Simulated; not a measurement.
Consider TiS₂ in the CdI2 type structure (space group P-3m1, No. 164; a = 3.297 Å, c = 5.337 Å; layered, stacked along the Cartesian z axis; relaxed with 0.1 eV smearing). Axes: x lies along a and z along c of the hexagonal cell.

Calculations: plane-wave PAW DFT at the PBEsol-D3(BJ) level (unnamed code 420 eV), spin-orbit coupling left out.

It is then changed as follows: uniaxial strain ε_zz = +1.07 %, all other strain components held at zero, atoms relaxed at fixed cell.

Predict the stress tensor and what it implies for the stiffness.

Stress of the strained cell less that of the base (GPa, compression positive):
```
   -0.2     0.0     0.0
    0.0    -0.2     0.0
    0.0     0.0    -0.9
```

Then −Δσ_ii/ε with ε = 0.0107 gives relaxed-ion elastic constants: C33 ≈ 88 GPa.

No phonon test of stability was made. All final runs are without spin polarisation.
